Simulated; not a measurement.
Abridged output:

```
Pseudopotential: Tl, paw, valence charge 13
Pseudopotential: Si, paw, valence charge 4
Crystal: 3 atoms, lattice volume = 72.946 Å³
Basis set: ecut = 500 eV, 1837 PW (Γ), exchange–correlation on 144×144×144 points (64 copies of the dense FFT grid, shifted against one another)
Bands: 15, of which v1, the nominal top of the filled ones, is band 11 counted from 1 (10 counted from 0)
Symmetry: 48 space group operations
k-points: 72 of 1728
Functional: x = r2scan, c = r2scan; τ floored in thin density (d = 2e-4 eV/Å³)
SCF iter   1: F=—  HF=-12733.441359 eV  |F-HF|=—  |Δ(HF+E_count)|=         —  Δρ=7.41e-3  dr2=3.75e-2  dr2_τ=1.99e-2  ethr=1.77e-3  ⟨swp⟩=6.0  Hψ=6466  notcnv=0
SCF iter   2: F=—  HF=-12733.444168 eV  |F-HF|=—  |Δ(HF+E_count)|=   2.81e-3  Δρ=3.48e-3  dr2=9.01e-3  dr2_τ=4.48e-4  ethr=1.78e-4  ⟨swp⟩=3.0  Hψ=2693  notcnv=0
SCF 1 converged in 8 iterations: F = -12733.442769 eV  dr2 = 2.60e-10
SCF converged after 8 iterations
Free energy (F): -12733.442769 eV
Internal energy: -12733.430813 eV  (E = F + TS)
E sigma→0 (E₀):  -12733.436791 eV
Entropy (-TS):   -0.011956 eV (-3.985 meV/atom)
Fermi energy:    7.567154 eV
--- Forces (eV/Å), atoms counted from 1 ---
  atom   1  Tl    -0.00000000     0.00000000     0.00000000
  atom   2  Si     0.00000000     0.00000000    -0.00000000
  atom   3  Si     0.00000000    -0.00000000    -0.00000000
--- Stress (GPa, compression-positive) ---
       -0.000855       0.000000      -0.000000
       -0.000000      -0.000855       0.000000
        0.000000       0.000000      -0.000855
  P = ⅓ Tr σ = -0.0009 GPa (-0.009 kbar)
```

Q: What was computed, and what are the main results?

A: TlSi₂ in the fluorite structure (space group Fm-3m, No. 225; a hypothetical phase, not in the database extracts checked), 3 atoms in the cell, with r2SCAN, no spin-orbit coupling. The last SCF converged to F = -12733.442769 eV, or -4244.4809 eV per atom, at a pressure of 0.00 GPa. The total energy compares only with runs of the same code, potentials and settings.

Whether these cells are dynamically stable was not tested. The final runs are not spin-polarised. An odd electron count without spin: TlSi2. The cell was made from CoSi2 by this change: Co → Tl; the result is a hypothetical phase, not in the database extracts checked.
